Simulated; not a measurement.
Short convergence ladders for a (110) slab of Rb2O2 (cut from a parent of space group no. 71; 12 atoms in the cell)

```
RbO
1.0
    5.09781     0.00000     0.00000
   -5.25434     5.09540     0.00000
    0.00000     0.00000    23.44538
O Rb
6 6
Direct
  0.00000   0.26275   0.40804
  0.00000   0.76216   0.29857
  0.00000   0.93357   0.55473
  0.00000   0.43298   0.44527
  0.00000   0.60439   0.70143
  0.00000   0.10380   0.59196
  0.48748   0.75620   0.35330
  0.51252   0.26872   0.35330
  0.48748   0.42701   0.50000
  0.51252   0.93954   0.50000
  0.48748   0.09783   0.64670
  0.51252   0.61035   0.64670
```

Base method: LDA (PW92), default PAW files made with PBE (plane waves).

Base settings: basis.ecutwfc = 420 eV; kpoints.mp_grid.grid = 3 3 1; hamiltonian.xc = lda; hamiltonian.pseudopotentials = {kind: paw} (the program's default PAW files); scf.occupations.method = fermi_dirac; scf.occupations.width = 0.01 eV.

The count of work is k-points × plane waves × bands × iterations; it is no time. Core times come from one kind of shared machine, to one figure; runs under 30 s give none.

**The vacuum**

The mesh stays at the base's, so the ladder's end is converged at best in this setting alone.

Only quantities that move along the ladder and can be compared are tabulated.

```tsv
vacuum between outermost atoms (Å)	free energy less the last step's (meV/atom)	largest difference of a force vector from the last step's (eV/Å)	count of work / last
3.0	-22.87	0.488	0.19
4.0	-3.09	0.075	0.23
5.0	-0.07	0.007	0.35
6.0	0.06	0.002	0.38
7.0	0.08	0.001	0.58
8.0	0.06	0.001	0.50
10.0	0.03	0.001	0.54
12.0	0.04	0.001	0.54
14.0	0.03	0.001	0.57
17.0	0.02	0.001	0.76
20.0	0.02	0.001	0.80
25.0	0.01	0.002	0.93
30.0	0.00	0.000	1.0
```

Smallest vacuum between outermost atoms (Å) that holds the free energy within 5 meV/atom of the last step, with all finer ones: 4.0, at 0.23 of the last step's count of work; the step before is off by 23 meV/atom.

Smallest vacuum between outermost atoms (Å) that holds the forces within 0.01 eV/Å of the last step, with all finer ones: 5.0, at 0.35 of the last step's count of work; the step before is off by 0.075 eV/Å.

**The k-point mesh**

Only quantities that move along the ladder and can be compared are tabulated.

| kpoints.mp_grid.grid | largest difference of a force vector from the last step's (eV/Å) | count of work / last | core time / last (rough) |
|---|---|---|---|
| 2 2 1 | 0.017 | 0.014 | – |
| 3 3 1 | 0.015 | 0.035 | – |
| 4 4 1 | 0.003 | 0.057 | 0.06 |
| 5 5 1 | 0.001 | 0.076 | 0.07 |
| 6 6 1 | 0.002 | 0.11 | 0.10 |
| 7 7 1 | 0.001 | 0.10 | 0.1 |
| 8 8 1 | 0.000 | 0.17 | 0.2 |
| 9 9 1 | 0.000 | 0.20 | 0.2 |
| 11 11 1 | 0.000 | 0.22 | 0.2 |
| 13 13 1 | 0.000 | 0.33 | 0.3 |
| 15 15 1 | 0.000 | 0.43 | 0.4 |
| 17 17 1 | 0.000 | 0.52 | 0.4 |
| 20 20 1 | 0.000 | 0.71 | 0.7 |
| 24 24 1 | 0.000 | 1.0 | 1 |

Coarsest kpoints.mp_grid.grid that holds the forces within 0.01 eV/Å of the last step, with all finer ones: 4 4 1, at 0.057 of the last step's count of work and about 0.06 of the last step's time; the step before is off by 0.015 eV/Å.

**The plane-wave cutoff**

The mesh stays at the base's, so the ladder's end is converged at best in this setting alone.

Only quantities that move along the ladder and can be compared are tabulated.

| basis.ecutwfc | free energy less the last step's (meV/atom) | largest difference of a force vector from the last step's (eV/Å) | count of work / last |
|---|---|---|---|
| 210 eV | 2696.29 | 3.768 | 0.10 |
| 250 eV | 967.62 | 1.048 | 0.14 |
| 295 eV | 291.34 | 0.016 | 0.26 |
| 355 eV | 49.01 | 0.041 | 0.28 |
| 420 eV | 5.09 | 0.001 | 0.37 |
| 505 eV | 0.51 | 0.003 | 0.55 |
| 630 eV | 0.31 | 0.001 | 0.77 |
| 840 eV | 0.00 | 0.000 | 1.0 |

Coarsest basis.ecutwfc that holds the forces within 0.02 eV/Å of the last step, with all finer ones: 420 eV, at 0.37 of the last step's count of work; the step before is off by 0.041 eV/Å.

Coarsest basis.ecutwfc that holds the free energy within 2 meV/atom of the last step, with all finer ones: 505 eV; the step before is off by 5.1 meV/atom.

On the base run: the starting cell comes from a database of computed structures (which also holds hypothetical and non-ambient phases and stackings), without a prior relaxation at this level. The slab is cut from that crystal, and its faces are unrelaxed. The cut splits O–O pairs of the peroxide and leaves a lone O atom outermost on each face, so this is no realistic termination. Its lattice was rescaled by up to half a per cent. Spin polarisation is off, though cut faces can carry moments; the slab shows no gap. In the base run, forces exceed 1 eV/Å. Without a gap this mesh is coarse (it stands for a supercell whose shortest in-plane vector is 15 Å).

Keys are those of the program.
